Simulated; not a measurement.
# A computed series for W: response to strain

Take W in the bcc (W type) structure (space group Im-3m, No. 229; a = 3.184 Å; relaxed with 0.1 eV smearing) as the base. Axes: x, y, z lie along the cube axes.

Strains are applied to the cell and any free atomic positions relax; under biaxial strain the out-of-plane vector relaxes too.

Calculations: PBE, no SOC.

Notes on the quantities. pressure: mean of the normal stresses, compression positive.

| change | shortest interatomic distance | pressure |
|---|---|---|
| base | 2.757 Å | 0.0 GPa |
| biaxial strain −2.50 %, plane normal [001], relaxed out of plane | 2.732 Å | 9.8 GPa |
| biaxial strain −1.50 %, plane normal [001], relaxed out of plane | 2.741 Å | 5.7 GPa |
| biaxial strain −1.00 %, plane normal [001], relaxed out of plane | 2.746 Å | 3.8 GPa |
| biaxial strain −0.50 %, plane normal [001], relaxed out of plane | 2.752 Å | 1.9 GPa |
| biaxial strain +1.00 %, plane normal [001], relaxed out of plane | 2.769 Å | -3.6 GPa |
| biaxial strain +1.50 %, plane normal [001], relaxed out of plane | 2.775 Å | ? |
| biaxial strain +2.00 %, plane normal [001], relaxed out of plane | 2.781 Å | ? |
| biaxial strain +2.50 %, plane normal [001], relaxed out of plane | 2.787 Å | -8.5 GPa |
| biaxial strain +3.00 %, plane normal [001], relaxed out of plane | 2.793 Å | -10.0 GPa |

**Question.** Some entries are withheld; estimate them.

**Answer.** 
- biaxial strain +1.50 %, plane normal [001], relaxed out of plane, pressure: -5.3 GPa
- biaxial strain +2.00 %, plane normal [001], relaxed out of plane, pressure: -6.9 GPa

Whether these cells are dynamically stable was not tested. The final runs are not spin-polarised.
